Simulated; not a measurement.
Input and output of a self-consistent single point for a (001) slab of Ag (cut from a parent of space group no. 225; 4 atoms in the cell) (unnamed code).

Method: PBE, PAW files (plane waves; the unnamed code).

```xyz
4
Lattice="2.9065 0.0000 0.0000 -2.9065 2.9065 0.0000 0.0000 0.0000 20.1657" Properties=species:S:1:pos:R:3 pbc="T T T"
Ag     0.0000     0.0000     9.0552
Ag    -1.4533     1.4533     7.0000
Ag     0.0000     0.0000    13.1657
Ag    -1.4533     1.4533    11.1105
```

Reference input (self-consistent single point, DFT, PBE, plane waves, PAW files): basis.ecutwfc = 420 eV; kpoints.mp_grid.grid = 14 14 1; hamiltonian.xc = pbe; hamiltonian.pseudopotentials = {kind: paw} (the program's default PAW files); scf.occupations.method = fermi_dirac; scf.occupations.width = 0.1 eV. This run's input differs from it in these lines:

Unnamed-code input:
```diff
@@ -12,3 +12,3 @@
 basis:
-  ecutwfc: 420.0
+  ecutwfc: 250.0
 kpoints:
```

Output (repeated stretches shortened):

```
SCF iter   1: F=—  HF=-30358.897148 eV  |F-HF|=—  |Δ(HF+E_count)|=         —  Δρ=5.27e-2  dr2=4.61e0  ethr=3.10e-3  ⟨swp⟩=7.4  Hψ=6726  notcnv=0  defer=9
all-band conjugate gradients solve this SCF's bands
preconditioner: auto → LDOS
SCF iter   2: F=—  HF=-30359.971509 eV  |F-HF|=—  |Δ(HF+E_count)|=    1.07e0  Δρ=7.15e-2  dr2=7.35e0  ethr=3.10e-3  ⟨swp⟩=2.9  Hψ=3957  notcnv=0  defer=62
   [... lines left out ...]
SCF iter   7: F=—  HF=-30357.549931 eV  |F-HF|=—  |Δ(HF+E_count)|=   1.36e-4  Δρ=5.28e-5  dr2=7.82e-6  ethr=5.87e-8  ⟨swp⟩=2.0  Hψ=2443  notcnv=0  defer=63
SCF iter   8: F=—  HF=-30357.549932 eV  |F-HF|=—  |Δ(HF+E_count)|=   4.76e-7  Δρ=1.27e-5  dr2=2.61e-7  ethr=1.03e-8  ⟨swp⟩=2.0  Hψ=2381  notcnv=0  defer=63
SCF iter   9: F=—  HF=-30357.549933 eV  |F-HF|=—  |Δ(HF+E_count)|=   8.68e-7  Δρ=5.87e-6  dr2=1.07e-7  ethr=1.32e-10  ⟨swp⟩=11.7  Hψ=7739  notcnv=0
SCF iter  10: F=-30357.549933 eV  HF=-30357.549933 eV  |F-HF|=2.04e-9  |Δ(HF+E_count)|=   1.34e-8  Δρ=1.92e-6  dr2=5.32e-9  ethr=1.32e-10  ⟨swp⟩=5.6  Hψ=5810  notcnv=0
SCF 1 converged in 10 iterations: F = -30357.549933 eV  dr2 = 5.32e-9
Free energy (F): -30357.549933 eV
Internal energy: -30357.511564 eV  (E = F + TS)
E sigma→0 (E₀):  -30357.530748 eV
Entropy (-TS):   -0.038369 eV (-9.592 meV/atom)
Fermi energy:    4.403347 eV
--- Forces (eV/Å), atoms counted from 1 ---
  atom   1  Ag    -0.00000000     0.00000000    -0.09811808
  atom   2  Ag    -0.00000000     0.00000000    -0.18187065
  atom   3  Ag     0.00000000     0.00000000     0.18187065
  atom   4  Ag     0.00000000     0.00000000     0.09811808
--- Stress (GPa, compression-positive) ---
        0.632826      -0.000000      -0.000000
       -0.000000       0.632826      -0.000000
       -0.000000      -0.000000       1.231840
  P = ⅓ Tr σ = 0.8325 GPa (8.325 kbar)
  The stress holds the Pulay correction. Without it, at fixed plane waves, as pw.x and ABINIT print it: P = -27.8000 GPa
```

The run converged in 10 iterations. Against the reference run the free energy goes up by 1.01 eV/atom and the largest force goes from 0.123 to 0.182 eV/Å.

The starting cell has typed, rounded lattice constants, without a prior relaxation at this level. The slab is cut from that crystal, and its faces are unrelaxed. Its lattice was rescaled by up to half a per cent. The cutoff lies below the one recommended for these files.
